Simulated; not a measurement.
Defect migration in epsilon TaN: interstitial N, neutral cell. The step: N moves alone to another site; the atom moves 2.26 Å along (0.25, 0.50, 0.00) of the unit cell; the moving atom starts with neighbours 4 N at 2.41, 2 N at 2.45; 4 Ta at 2.01 Å and ends with 4 N at 2.41, 2 N at 2.45; 4 Ta at 2.01 Å. A PBE band (plane-wave PAW, a 2×2×3 k-point mesh shifted by half a step along c, 72 host sites, 32 SCF runs with any check of the saddle's order, static, no finite-size correction) gives a forward barrier of 3.23 eV. The saddle point's order was not checked, and it lies on a symmetry element of the cell, where a band can be held. Sites that were not tried may lie lower.

Single points at the band's start and saddle point can refine it. Rough cost of one point, in units of the band's mean SCF on the same machine:

```tsv
Level	Cost of one point
PBE, a 4×4×4 k-point mesh shifted by half a step along c	about 6
r2SCAN at 500 eV, a 2×2×3 k-point mesh shifted by half a step along c	under 2
```

Question: Which of these move the barrier by more than 0.1 eV, and how far does each move it?

Answer: PBE, a 4×4×4 k-point mesh shifted by half a step along c: 0.00 eV; r2SCAN at 500 eV, a 2×2×3 k-point mesh shifted by half a step along c: +0.14 eV. Each functional is compared with PBE at the same k-points.

The program is an electronic-structure code.
